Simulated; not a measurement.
An input (PBE, PAW, cutoff 420 eV, scalar-relativistic without spin-orbit coupling):

Input:
```yaml
crystal:
  lattice:
    - [3.3065448838, 0, 0]
    - [0, 6.6173835562, 0]
    - [0, 0, 4.6763171413]
  atoms:
    - { symbol: As, position: [0.5, 0.8704789429, 0.2481305977] }
    - { symbol: As, position: [0, 0.1295210571, 0.7481305977] }
    - { symbol: P, position: [0.5, 0.3796266141, 0.2522931073] }
    - { symbol: P, position: [0, 0.6203733859, 0.7522931073] }
    - { symbol: B, position: [0, 0.8653369519, 0.9872561891] }
    - { symbol: B, position: [0.5, 0.1346630481, 0.4872561891] }
    - { symbol: B, position: [0, 0.3848615518, 0.012320106] }
    - { symbol: B, position: [0.5, 0.6151384482, 0.512320106] }
basis: { ecutwfc: 420, ecutrho_ratio: 4, xc_grid: 2, fft_grid_basis: typed }
kpoints: { mp_grid: { grid: [10, 5, 7] } }
hamiltonian:
  xc: pbe
  dispersion: none
  pseudopotentials: { kind: paw }
scf: { occupations: { method: fermi_dirac, width: 0.05 }, convergence: { dr2_threshold: 0.0000000008 } }
output: { forces: true, stress: true }
checkpoint: { write: state.ck, write_every: 1000 }
```

Problem. Which symmetry and how many k-points will the program report, and about how many plane waves at Γ?

Solution. Space group Pmn21 (ITA 31) with 4 operations, k-points 72 of 350, and 2023 plane waves at Γ.

These are small ordered cells, not random alloys; other orderings at the same x differ. No phonon test of stability was made. The cell was made from BAs by this change: x(P) = 0.5, 8 atoms, Pmn2_1.
